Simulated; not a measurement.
Consider GaAs in the zinc blende structure (space group F-43m, No. 216; a = 5.746 Å). Axes: x, y, z lie along the cube axes.

Level of theory: PBE (PAW, without spin-orbit coupling).

Before the change:

The pressure is 0.0 GPa and the band gap comes out as 0.16 eV.

Perturbation: biaxial strain +1.25 %, plane normal [111], relaxed out of plane (Cartesian); in-plane vectors clamped, the third vector and the atoms free.

Q: What happens to the energy relative to the base?

A: The energy increases by 3.2 meV/atom.

Q: What does the calculation give for the pressure after the change?

A: The pressure (mean of the normal stresses, compression positive) goes from zero to -1.1 GPa.

Q: Predict the new band gap.

A: The band gap becomes zero (base: 0.16 eV).

No phonon test of stability was made. All final runs are without spin polarisation. Gaps under 0.05 eV, about the width of the smearing, are given as zero. The zero or small gap of GaAs can change with the level of theory.
